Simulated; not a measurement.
# Zr: response to strain

The parent structure is Zr in the hcp (Mg type) structure (space group P6_3/mmc, No. 194; a = 3.1825 Å, c = 5.1235 Å; relaxed with 0.1 eV smearing). Axes: x lies along a and z along c of the hexagonal cell.

Strains are applied to the cell and any free atomic positions relax; under biaxial strain the out-of-plane vector relaxes too.

Calculations: PBEsol (plane waves to 420 eV, PAW, no spin-orbit coupling).

Candidates:
(a) biaxial strain −1.50 %, plane normal [001], relaxed out of plane
(b) biaxial strain +3.00 %, plane normal [001], relaxed out of plane
(c) biaxial strain −0.50 %, plane normal [001], relaxed out of plane
(d) biaxial strain −2.50 %, plane normal [001], relaxed out of plane
(e) biaxial strain −2.00 %, plane normal [001], relaxed out of plane

Notes on the quantities. in-plane stress: mean in-plane stress (compression positive).

Problem. Order them by in-plane stress, lowest first.

Solution. (b) biaxial strain +3.00 %, plane normal [001], relaxed out of plane (-4.4 GPa), (c) biaxial strain −0.50 %, plane normal [001], relaxed out of plane (+0.8 GPa), (a) biaxial strain −1.50 %, plane normal [001], relaxed out of plane (+2.2 GPa), (e) biaxial strain −2.00 %, plane normal [001], relaxed out of plane (+2.9 GPa), (d) biaxial strain −2.50 %, plane normal [001], relaxed out of plane (+3.6 GPa)

Whether these cells are dynamically stable was not tested. The final runs are not spin-polarised.

The program is an electronic-structure code.
